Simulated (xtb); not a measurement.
xtb 6.7.1, GFN1-xTB: [CH2]N(C)B(B(N(C)C)N(C)C)N(C)C, charge 0, multiplicity 2, 37 atoms. The geometry is a generated start, not checked to be a minimum at this level.

```json
{
  "method": "GFN1-xTB",
  "--acc": "1 (default)",
  "--etemp (K)": "300 (default)",
  "detailed input (--input)": "none: ANC optimiser, Lindh (1995) Hessian, microcycle=20, maxdispl=1.0, hlow=0.01 (default)",
  "basis_functions": "102",
  "valence_electrons": "81"
}
```

Charge 0 and multiplicity 2 are set for this test and not shown to be the ground state. GFN-xTB has no spin term: --uhf 1 sets the occupations alone.

The structure is relaxed from this start with --opt LEVEL for the levels crude, sloppy, loose, lax, normal, tight, vtight, extreme, once each. Up to the end of the extreme run atoms move by at most 0.22 Å along an axis.

Task: Which level is enough to come within 5 meV of the tightest end point?

Result: loose: 8 cycles against 44, ending 3.7 meV above.

```json
[
 {"level": "crude", "cycles": "4", "energy above the extreme run (meV)": "12", "gradient norm (eV/Å)": "0.15"},
 {"level": "sloppy", "cycles": "4", "energy above the extreme run (meV)": "12", "gradient norm (eV/Å)": "0.15"},
 {"level": "loose", "cycles": "8", "energy above the extreme run (meV)": "3.7", "gradient norm (eV/Å)": "0.13"},
 {"level": "lax", "cycles": "11", "energy above the extreme run (meV)": "1.2", "gradient norm (eV/Å)": "0.090"},
 {"level": "normal", "cycles": "13", "energy above the extreme run (meV)": "0.78", "gradient norm (eV/Å)": "0.038"},
 {"level": "tight", "cycles": "22", "energy above the extreme run (meV)": "0.15", "gradient norm (eV/Å)": "0.0043"},
 {"level": "vtight", "cycles": "43", "energy above the extreme run (meV)": "under 0.01", "gradient norm (eV/Å)": "0.0012"},
 {"level": "extreme", "cycles": "44", "energy above the extreme run (meV)": "—", "gradient norm (eV/Å)": "0.0012"}
]
```
